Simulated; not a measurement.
An input (PBEsol+U (U_eff on d states: Co 3.32 eV) (PAW, no spin-orbit coupling)):

Input:
```yaml
crystal:
  lattice:
    - [3.2256326818, 0, 0]
    - [-1.6128163409, 2.7934798457, 0]
    - [0, 0, 5.2248407969]
  atoms:
    - { symbol: Co, position: [0, 0, 0.9984392702] }
    - { symbol: Co, position: [0.6666666667, 0.3333333333, 0.4984393238] }
    - { symbol: O, position: [0, 0, 0.6265605636] }
    - { symbol: O, position: [0.6666666667, 0.3333333333, 0.1265608425] }
basis: { ecutwfc: 420, ecutrho_ratio: 4, xc_grid: 2, fft_grid_basis: typed }
kpoints: { mp_grid: { grid: [12, 12, 7] } }
hamiltonian:
  xc: pbesol
  dispersion: none
  pseudopotentials: { kind: paw }
  hubbard:
    - { species: Co, l: d, u_eff: 3.32 }
magnetization: { spin_polarized: true }
scf: { occupations: { method: fermi_dirac, width: 0.05 } }
output: { forces: true, stress: true }
checkpoint: { write: state.ck, write_every: 1000 }
```

Problem. The run started spin-polarised, with site moments (left out above) that set the two Co atoms apart, and ended antiferromagnetic. Which symmetry and how many k-points will the program report, and about how many plane waves at Γ?

Solution. Space group P3m1 (ITA 156) with 6 operations, k-points 112 of 1008, and 941 plane waves at Γ.

Other magnetic orders, which the real material may have, were not ruled out. Stability against distortions was not tested. The cell is CoO in the wurtzite structure (space group P6_3mc, No. 186, when the moments are ignored), antiferromagnetic (moments cancel) with q = (0, 0, 0), 4 atoms.
